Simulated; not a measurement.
Subject: the formation energy of KTiCr(CN)6 (F-43m) from the elements. Reaction: Ti (hcp) + Cr (bcc) + K (bcc) + 6 C (graphite) + 3 N2 (gas) → KTiCr(CN)6 (F-43m). Negative: the products are lower in energy. The value is per atom of the solid.

KTiCr(CN)6 (F-43m), 15 atoms in the cell; this is a structure built by hand that this text hasn't matched to a measured one; metallic (partly filled levels) with PBE; spin state with PBE: moments up on 1 and down on 1 atoms, net moment 1.0 μB a cell, k-point mesh 6×6×6 on the run's own vectors.
```xyz
15
Lattice="0.0000 5.2753 5.2753 5.2753 0.0000 5.2753 5.2753 5.2753 0.0000" Properties=species:S:1:pos:R:3 pbc="T T T"
Cr     0.0000     0.0000     0.0000
Ti     5.2753     5.2753     5.2753
K      2.6376     2.6376     2.6376
C      5.2753     2.0298     5.2753
C      5.2753     8.5207     5.2753
C      5.2753     5.2753     2.0298
C      5.2753     5.2753     8.5207
C      2.0298     5.2753     5.2753
C      8.5207     5.2753     5.2753
N      5.2753     3.2115     5.2753
N      5.2753     7.3390     5.2753
N      5.2753     5.2753     3.2115
N      5.2753     5.2753     7.3390
N      3.2115     5.2753     5.2753
N      7.3390     5.2753     5.2753
```
Directions of the spins with PBE, in the order of the atoms (0 for none): + - 0 0 0 0 0 0 0 0 0 0 0 0 0.

Ti (hcp, P6₃/mmc), 2 atoms in the cell; spin state with PBE: run without spin, k-point mesh 24×24×14 on the run's own vectors. Conventional cell: a = b = 2.8870 Å, c = 4.5768 Å, α = β = 90.00°, γ = 120.00°.

Cr (bcc, Im-3m), 2 atoms in the cell; spin state with PBE: moments up on 1 and down on 1 atoms, net moment 0.0 μB a cell, k-point mesh 20×20×20 on the run's own vectors. Conventional cell: a = b = c = 2.829 Å, α = β = γ = 90.00°.

K (bcc, Im-3m), 1 atom in the cell, k-point mesh 16×16×16 on the run's own vectors. Conventional cell: a = 5.1737 Å, b = 5.1737 Å, c = 5.1737 Å, α = 90.00°, β = 90.00°, γ = 90.00°.

C (graphite, P6₃/mmc), 4 atoms in the cell, k-point mesh 18×18×6 on the run's own vectors. Conventional cell: a = b = 2.4650 Å, c = 6.7419 Å, α = β = 90.00°, γ = 120.00°.

An isolated N2 molecule (singlet) in a box of 11 × 11 × 13 Å.

Computed with an electronic-structure code (plane waves, PAW), the program's default PAW set, cutoff 420 eV. The structures are at rest with PBE+D3(BJ); other levels are single points on them. Neutral cells; Fermi-Dirac smearing of at most 0.10 eV in the solids, energies taken to zero width. The lattices are those relaxed with PBE+D3(BJ), so at other levels the solids can be strained. A dispersion term (D3(BJ), or D4 for r2SCAN) was computed beside these levels and is taken off wherever the name lacks it. No zero-point or thermal terms. Cells are local rest points, mostly with their start's symmetry. No Hubbard U is applied. Spin states are those reached from the starting moments, not proven ground states.

Question: What value does PBE give?

Answer: -0.11 eV/atom, for Ti (hcp) + Cr (bcc) + K (bcc) + 6 C (graphite) + 3 N2 (gas) → KTiCr(CN)6 (F-43m).

The program is a quantum-chemistry and plane-wave code.
